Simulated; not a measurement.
TaC, response to strain and stress

Base system: TaC in the rock salt structure (space group Fm-3m, No. 225; relaxed with 0.1 eV smearing).

```yaml
crystal:
  lattice:
    - [0.00000, 2.23115, 2.23115]
    - [2.23115, 0.00000, 2.23115]
    - [2.23115, 2.23115, 0.00000]
  atoms:
    - { symbol: C, position: [0.00000, 0.00000, 0.00000] }
    - { symbol: Ta, position: [0.50000, 0.50000, 0.50000] }
```

Cartesian axes are those of the cell as printed.

Atoms relax in every strained cell; under biaxial strain the out-of-plane vector relaxes, under stress the whole cell.

All numbers come from r2SCAN (plane waves to 500 eV, PAW, without spin-orbit coupling).

Q: Which space group does the relaxed cell have under each of these loads?
(A) tensor shear ε_xy = −0.62 %
(B) isotropic strain +1.74 %
(C) 8 GPa uniaxial compression along x
(D) biaxial strain +4.61 %, plane normal [111]
(E) biaxial strain +1.73 %, plane normal [111]

A: Computed: biaxial strain +4.61 %, plane normal [111]: R-3m (No. 166); 8 GPa uniaxial compression along x: I4/mmm (No. 139); biaxial strain +1.73 %, plane normal [111]: R-3m (No. 166); tensor shear ε_xy = −0.62 %: Immm (No. 71); isotropic strain +1.74 %: Fm-3m (No. 225)

Relaxations keep the symmetry that start and load share; stability was not tested. The cell may lie outside the range where this phase exists.

The program is a quantum-chemistry and plane-wave code.
